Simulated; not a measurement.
**How the band gap of antifluorite K₂S moves with the method**

No measured value is used here.

Put these levels in order of the band gap that they give for antifluorite K₂S, smallest first: Hartree–Fock, LDA, PBE, PBE0, PBEsol.

LDA (2.12 eV), PBEsol (2.29 eV), PBE (2.40 eV), PBE0 (4.02 eV), Hartree–Fock (9.02 eV)

Computed values are for a static lattice.  Values are at the measured cell. Cutoffs and k meshes differ between the levels. The program's density-functional and Hartree–Fock values are scalar-relativistic unless marked +SOC, with PAW data made under PBE.
